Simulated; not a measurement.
Consider Nb in the bcc (W type) structure (space group Im-3m, No. 229; a = 3.311 Å; relaxed with 0.1 eV smearing). Axes: x, y, z lie along the cube axes.

Calculations: PBE (PAW; 420 eV plane waves; without spin-orbit coupling).

It is then changed as follows: tensile biaxial strain of 1.00 % in the plane normal to [001], as in epitaxy on a mismatched substrate; the out-of-plane cell vector and the atoms relax.

### Question
Estimate the effect on the ratio −ε⊥/ε∥.

### Answer
The ratio −ε⊥/ε∥ amounts to 1.10.

### Question
Predict the new energy relative to the base.

### Answer
The energy rises by 2.5 meV/atom.

No phonon test of stability was made. All final runs are without spin polarisation.
